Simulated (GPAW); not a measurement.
A short convergence ladder for a (100) slab of CaO (cut from a parent of space group no. 225; 8 atoms in the cell)

```
CELL_PARAMETERS angstrom
      3.41139     0.00000     0.00000
     -3.41139     3.41139     0.00000
      0.00000     0.00000    21.23662
ATOMIC_POSITIONS crystal
  Ca 0.00000 0.00000 0.44321
  Ca 0.00000 0.50000 0.32962
  Ca 0.00000 0.00000 0.67038
  Ca 0.00000 0.50000 0.55679
  O  0.00000 0.00000 0.32962
  O  0.00000 0.50000 0.44321
  O  0.00000 0.00000 0.55679
  O  0.00000 0.50000 0.67038
```

Base method: PBE, GPAW PAW datasets PBE (gpaw-data 1.0.1) (plane waves; GPAW).

Base settings: mode = pw; ecut = 900 eV; xc = PBE; kpts = 5 5 1; mesh shift (steps) = 0 0 0; occupations.name = fermi-dirac; occupations.width = 0.02 eV; nbands = -12; convergence.density = 1e-05 e/electron; convergence.energy = 1e-05 eV/electron.

Core times come from one kind of shared machine, to one figure; runs under 30 s give none.

**The vacuum**

Moved along: nbands (-12 in the last step, -4 in the others) and convergence.bands (unset in the last step, -2 in the others). The core times also reflect this and the number of SCF steps, so they don't show the cost of vacuum alone.

The mesh stays at the base's, so the ladder's end is converged at best in this setting alone.

Only quantities that move along the ladder and can be compared are tabulated.

| vacuum between outermost atoms (Å) | free energy less the last step's (meV/atom) | largest difference of a force vector from the last step's (eV/Å) | core time / last (rough) |
|---|---|---|---|
| 3.0 | -65.87 | 0.466 | 0.7 |
| 5.0 | -1.84 | 0.020 | 1.0 |
| 8.0 | 0.04 | 0.003 | 0.6 |
| 14.0 | 0.00 | 0.000 | 1 |

Smallest vacuum between outermost atoms (Å) that holds the free energy within 0.5 meV/atom of the last step, with all finer ones: 8.0; the step before is off by 1.8 meV/atom.

Smallest vacuum between outermost atoms (Å) that holds the forces within 0.01 eV/Å of the last step, with all finer ones: 8.0; the step before is off by 0.020 eV/Å.

On the base run: the starting cell has typed, rounded lattice constants, without a prior relaxation at this level. The slab is cut from that crystal, and its faces are unrelaxed. Its lattice was rescaled by up to half a per cent. Spin polarisation is off, which suits this closed-shell slab with a gap.
